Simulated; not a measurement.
ZnS under load (space group R3m), PBEsol with spin-orbit coupling, rigid bands. Condition of this run: uniaxial stress along [111] of -1 GPa (compression positive) (the target of the relaxation). Band gap 2.03 eV, N_c = 1.79e18 cm⁻³ and N_v = 3.19e19 cm⁻³ at 300 K, conductivity masses of 0.178 mₑ (electrons) and 0.808 mₑ (holes). Take k_BT = 0.02585 eV.

**Question.** Find the intrinsic carrier density and the intrinsic Fermi level.

**Answer.** n_i = √(N_c N_v) exp(−E_g/2k_BT) = 7.56e18 × exp(−39.26) = 6.7e1 cm⁻³. The level lies (k_BT/2) ln(N_v/N_c) = 37 meV from mid-gap (positive towards the conduction band). Each 0.1 eV added to the gap lowers n_i by a factor of 6.9.

**Question.** What thermal injection velocity √(2k_BT/πm) limits a ballistic channel?

**Answer.** 1.28e7 cm/s for electrons and 5.99e6 cm/s for holes, a ratio of √(m_h/m_e) = 2.13, for dilute carriers.

**Question.** A film of it is 3 nm thick. Estimate the confinement energies in an infinite well.

**Answer.** ħ²π²/(2m t²) = 0.376 eV·nm²/(m/mₑ × t²) gives 235 meV for electrons and 51.7 meV for holes, so the gap would widen to about 2.32 eV. Finite barriers and nonparabolic bands lower this, and with several valleys or bands the heaviest mass along the normal sets the lowest level, not this average.

Rigid bands with the computed gap; masses take one relaxation time for all states.
